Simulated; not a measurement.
**Thickness series in Na**

Take Na in the bcc (W type) structure (space group Im-3m, No. 229) as the base.

```
CELL_PARAMETERS angstrom
     -2.11115     2.11115     2.11115
      2.11115    -2.11115     2.11115
      2.11115     2.11115    -2.11115
ATOMIC_POSITIONS crystal
  Na 0.00000 0.00000 0.00000
```

Cartesian axes are those of the cell as printed.

Free-standing slabs (1 atom(s) a layer) normal to [110] with 15 Å of vacuum; in-plane cell held at bulk.

Level of theory: r2SCAN, scalar-relativistic without spin-orbit coupling, earlier PAW set.

Notes on the quantities. excess energy per area of both faces: slab less bulk energy over the cell's area: twice a surface energy; uncertain by up to 0.09 J/m²; layer's space group: with vacuum.

| change | excess energy per area of both faces | shortest interatomic distance | thickness between the outermost nuclei | layer's space group |
|---|---|---|---|---|
| base | – | 3.657 Å | – | – |
| 1 layer | – | 3.657 Å | – | Cmmm (No. 65) |
| 2 layers | 0.47 J/m² | 3.622 Å | 2.94 Å | Cmme (No. 67) |
| 3 layers | 0.48 J/m² | 3.610 Å | 5.86 Å | Cmmm (No. 65) |
| 4 layers | 0.47 J/m² | 3.609 Å | 8.81 Å | Cmme (No. 67) |
| 5 layers | 0.5 J/m² | 3.603 Å | 11.76 Å | Cmmm (No. 65) |
| 6 layers | 0.5 J/m² | [?] | 14.65 Å | Cmme (No. 67) |
| 7 layers | 0.5 J/m² | 3.588 Å | 17.66 Å | Cmmm (No. 65) |

Problem. What belongs in the blanks?

Solution. 
- 6 layers, shortest interatomic distance: 3.582 Å

Slab and bulk use different k-meshes, which limits the precision of the excess energy. Whether these cells are dynamically stable was not tested.
